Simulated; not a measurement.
Band offset of SrTiO3/PbTiO3 (001) on KTaO3 by the potential line-up, from a (001) superlattice of 5 unit cells of SrTiO3 and 5 of PbTiO3 (both in the cubic perovskite type), in-plane lattice that of KTaO3; the cell holds Sr5O30Ti10Pb5 (PbTiO3 held in this type, which need not be the stable form; untilted and non-polar, as the cell's symmetry holds it, where a distortion can lie lower). Offsets are the edge of PbTiO3 less that of SrTiO3.

Levels used, each named beside its values: PBE (plane waves to 420 eV, PAW); HSE06 (plane waves to 420 eV, PAW). Geometries and values that name no level are of the first. Spin–orbit coupling is left out; the runs are not spin-polarised; with elements this heavy it can move edges by tenths of an eV. Its k-point mesh 6×6×1, Fermi–Dirac width 0.01 eV. HSE06 ran on meshes of its own (5×5×5); its edges and gaps are taken over the mesh and over extra points off it, mostly where PBE has its edges.

```csv
quantity (eV),SrTiO3,PbTiO3
valence edge over the bulk's mean potential (HSE06),4.539,4.205
conduction edge over the same (HSE06),7.699,6.875
```

In the superlattice the mean electrostatic potential energy in PbTiO3 lies +0.895 eV against that in SrTiO3 (PBE).

Task: Work out the offsets and the type of alignment.

Result: Valence: 4.205 − (4.539) + (+0.895) = +0.561 eV. Conduction: 6.875 − (7.699) + (+0.895) = +0.071 eV. By these values the junction is type II (staggered), but the conduction offset is nearly zero, smaller than what the neglected spin–orbit coupling and the mix of PBE line-up with HSE06 edges may shift, so type I can't be ruled out. That the valence edge is higher in PbTiO3 is the firmer result.
